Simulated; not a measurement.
Consider Al₂Pt (space group Fm-3m, No. 225; a = 5.8961 Å). Axes: x, y, z lie along the cube axes.

Computed with PBEsol, scalar-relativistic without spin-orbit coupling.

For the base:

The shortest interatomic distance is 2.553 Å.

The change: a free-standing slab of 3 Al–Pt–Al layers (9 atoms, 3 a layer) is cut normal to [111], with Al outermost on both faces, 15 Å of vacuum and the in-plane cell held at bulk. The atoms are then relaxed. d12 and d23 are the spacings between single atomic planes, counted from the surface.

Question: What happens to the shortest interatomic distance, change of the spacing d12 from its bulk value of 0.851 Å, excess energy per area of both faces and change of the spacing d23 from its bulk value of 0.851 Å?

Answer: The shortest interatomic distance shrinks by 0.065 Å (2.553 Å → 2.488 Å); the change of the spacing d12 from its bulk value of 0.851 Å comes out as -26.2 %; the excess energy per area of both faces (slab less bulk energy over the cell's area: twice a surface energy) amounts to 2.6 J/m² (uncertain by up to 0.10 J/m²); the change of the spacing d23 from its bulk value of 0.851 Å comes out as -5.2 %.

Slab and bulk use different k-meshes, which limits the precision of the excess energy. No phonon test of stability was made. All final runs are without spin polarisation.
